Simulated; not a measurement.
## What S → Pb does to WS2

Start from WS$_{2}$ in the 2H-MoS2 type structure (space group P6_3/mmc, No. 194; a = 3.115 Å, c = 11.773 Å; layered, stacked along the Cartesian z axis).

It is then changed as follows: every S is replaced by Pb; the structure is relaxed again.

Computed with Kohn–Sham DFT with the PBEsol-D3(BJ) functional, run with PAW and 420 eV plane waves, no SOC. k-mesh 17×17×3 (Γ-centred); smearing 0.05 eV (Fermi–Dirac), for the changed cell.

```yaml
volume_per_atom: 22.66 Å³ (base 16.49 Å³)
density: 14.61 g/cm³ (base 8.33 g/cm³)
lattice_parameter_a: 3.085 Å (base 3.115 Å)
c/a ratio: 5.344 (base 3.780)
space_group: P6_3/mmc (No. 194) (base P6_3/mmc (No. 194))
shortest_interatomic_distance: 3.017 Å (base 2.389 Å)
band_gap: zero (base 0.65 eV)
```

Final structure:

```
CELL_PARAMETERS angstrom
      3.08549     0.00000     0.00000
     -1.54275     2.67211     0.00000
      0.00000     0.00000    16.48941
ATOMIC_POSITIONS crystal
  W  0.33333 0.66667 0.25000
  W  0.66667 0.33333 0.75000
  Pb 0.33333 0.66667 0.60236
  Pb 0.66667 0.33333 0.10236
  Pb 0.66667 0.33333 0.39764
  Pb 0.33333 0.66667 0.89764
```

With W present, leaving out spin-orbit coupling can change the band edges. Whether these cells are dynamically stable was not tested. As relaxed here, Pb2W is a hypothetical phase, not in the database extracts checked. The final runs are not spin-polarised. Pb2W changed shape or symmetry markedly on relaxing and may have left the parent's structure type. Pb2W is a metal with a moderate density of states at the Fermi level (0.61 states/eV/atom).
